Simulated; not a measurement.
A 96-atom cell of F on the O site in monoclinic ZrO2, charge +1, off equilibrium (a step of a relaxation). Method: PBE, PAW (plane waves to 420 eV). 2×2×2 shifted k-points, no spin polarisation. The relaxation began from host sites, with small random moves.

```
96
Lattice="10.379 0.000 -0.006 0.000 10.484 0.000 -1.801 0.000 10.606" Properties=species:S:1:pos:R:3 pbc="T T T"
Zr     1.238     0.208     1.078
Zr     0.770     2.316     3.624
Zr     3.477     2.840     1.524
Zr     3.173     5.088     4.089
O     -0.411     0.880     4.491
O     -0.020     1.668     1.819
F      1.479     3.875     5.134
O      1.867     3.959     2.584
O      2.373     1.256     2.772
O      2.820     1.357     0.132
O      4.290     3.541     3.441
O      4.697     4.331     0.809
Zr     0.364     0.225     6.385
Zr    -0.109     2.412     9.045
Zr     2.676     2.813     6.922
Zr     2.130     5.016     9.504
O     -1.327     0.919     9.801
O     -0.854     1.712     7.155
O      0.541     3.904    10.499
O      1.035     3.969     7.771
O      1.488     1.273     8.072
O      1.921     1.432     5.398
O      3.372     3.525     8.790
O      3.752     4.353     6.061
Zr     1.226     5.476     1.101
Zr     0.813     7.609     3.787
Zr     3.506     8.115     1.538
Zr     3.065    10.231     4.224
O     -0.394     6.094     4.519
O      0.029     6.936     1.885
O      1.478     9.127     5.176
O      1.924     9.241     2.534
O      2.394     6.526     2.746
O      2.820     6.589     0.148
O      4.287     8.781     3.460
O      4.711     9.596     0.796
Zr     0.246     5.546     6.462
Zr    -0.121     7.659     9.107
Zr     2.591     8.066     6.848
Zr     2.146    10.267     9.473
O     -1.337     6.167     9.821
O     -0.908     6.981     7.213
O      0.576     9.152    10.485
O      1.011     9.193     7.802
O      1.453     6.518     8.104
O      1.933     6.503     5.443
O      3.366     8.782     8.740
O      3.824     9.555     6.119
Zr     6.430     0.234     1.127
Zr     6.009     2.362     3.769
Zr     8.664     2.860     1.532
Zr     8.210     4.997     4.165
O      4.752     0.932     4.538
O      5.187     1.715     1.881
O      6.660     3.899     5.164
O      7.085     3.982     2.535
O      7.579     1.264     2.784
O      8.022     1.335     0.155
O      9.472     3.548     3.428
O      9.898     4.332     0.800
Zr     5.549     0.211     6.423
Zr     5.106     2.386     9.106
Zr     7.815     2.840     6.843
Zr     7.319     5.012     9.491
O      3.863     0.918     9.825
O      4.328     1.695     7.202
O      5.741     3.912    10.494
O      6.196     3.946     7.823
O      6.656     1.273     8.084
O      7.128     1.331     5.442
O      8.541     3.541     8.773
O      9.018     4.310     6.080
Zr     6.410     5.485     1.113
Zr     6.022     7.673     3.753
Zr     8.695     8.089     1.534
Zr     8.251    10.237     4.191
O      4.821     6.163     4.495
O      5.216     6.964     1.868
O      6.653     9.149     5.176
O      7.119     9.210     2.515
O      7.575     6.505     2.785
O      8.010     6.585     0.145
O      9.474     8.745     3.454
O      9.909     9.562     0.785
Zr     5.531     5.455     6.436
Zr     5.068     7.630     9.075
Zr     7.760     8.111     6.848
Zr     7.335    10.260     9.496
O      3.849     6.151     9.817
O      4.310     6.931     7.157
O      5.750     9.139    10.481
O      6.195     9.214     7.840
O      6.657     6.519     8.081
O      7.113     6.587     5.434
O      8.551     8.783     8.754
O      9.015     9.564     6.101
```

Problem. Which atoms (counted from 1) feel the largest forces, and how much energy is released by the end of this relaxation?

Solution. 
```json
[
 {"atom": "Zr4", "Fx": "-0.32", "Fy": "-0.50", "Fz": "0.92", "size (eV/Å)": "1.09"},
 {"atom": "Zr2", "Fx": "0.05", "Fy": "0.42", "Fz": "0.87", "size (eV/Å)": "0.97"},
 {"atom": "O8", "Fx": "0.41", "Fy": "0.09", "Fz": "-0.58", "size (eV/Å)": "0.72"},
 {"atom": "Zr37", "Fx": "0.58", "Fy": "-0.40", "Fz": "-0.11", "size (eV/Å)": "0.72"},
 {"atom": "Zr15", "Fx": "-0.23", "Fy": "0.25", "Fz": "-0.61", "size (eV/Å)": "0.70"},
 {"atom": "Zr28", "Fx": "-0.01", "Fy": "0.49", "Fz": "-0.38", "size (eV/Å)": "0.62"}
]
```
Relaxation lowers the energy by 0.34 eV.
